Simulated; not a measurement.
Start of a relaxation of Ba(Zr,Hf)S3 alloy cell Ba2HfZrS6 (GdFeO3-type perovskite start), prepared with a machine-learned potential:

```xyz
20
Lattice="0.0000 0.0000 7.0541 7.1126 0.0008 0.0000 0.0012 10.0300 0.0000" Properties=species:S:1:pos:R:3 pbc="T T T"
Ba     0.3075     2.5314     0.0800
Ba     6.8063     7.4994     6.9741
Ba     3.2500     7.4990     3.6071
Ba     3.8638     2.5318     3.4470
Zr     0.0000     0.0000     3.5270
Zr     3.5563     0.0004     0.0000
Hf     3.5569     5.0154     0.0000
Hf     0.0006     5.0150     3.5270
S      7.0575     2.5393     3.9878
S      0.0562     7.4916     3.0662
S      3.6125     7.4920     0.4608
S      3.5012     2.5389     6.5933
S      1.4960     9.6948     5.5797
S      5.6178     0.3361     1.4744
S      2.0615     0.3356     2.0526
S      5.0523     9.6952     5.0015
S      5.0692     5.3423     5.0189
S      2.0445     4.6886     2.0352
S      5.6008     4.6890     1.4919
S      1.5129     5.3419     5.5622
```

The numbers are results of PBE (plane waves to 420 eV, PAW), not measurements. Scalar-relativistic, without spin–orbit coupling. Its k-point mesh 3×3×2, Fermi–Dirac width 0.01 eV.

Held fixed: nothing of the cell; free forces relaxed under 0.03 eV/Å.

Problem. What does it relax into, and how much energy is released?

Solution. The energy falls by 0.025 eV, and the end has space group P2_1/c, which the start had and the run cannot lower.

```xyz
20
Lattice="0.0000 0.0000 7.0284 7.1240 -0.0005 0.0000 -0.0007 10.0121 0.0000" Properties=species:S:1:pos:R:3 pbc="T T T"
Ba     0.3427     2.5073     0.0698
Ba     6.7806     7.5043     6.9586
Ba     3.2186     7.5046     3.5840
Ba     3.9047     2.5070     3.4444
Zr     0.0000     0.0000     3.5142
Zr     3.5620    -0.0002     0.0000
Hf     3.5617     5.0058     0.0000
Hf    -0.0003     5.0060     3.5142
S      7.0834     2.5142     3.9630
S      0.0399     7.4974     3.0653
S      3.6019     7.4972     0.4489
S      3.5214     2.5144     6.5795
S      1.4963     9.6825     5.5528
S      5.6270     0.3292     1.4756
S      2.0650     0.3294     2.0386
S      5.0583     9.6822     4.9897
S      5.0761     5.3407     5.0071
S      2.0472     4.6710     2.0212
S      5.6092     4.6707     1.4930
S      1.5141     5.3409     5.5354
```
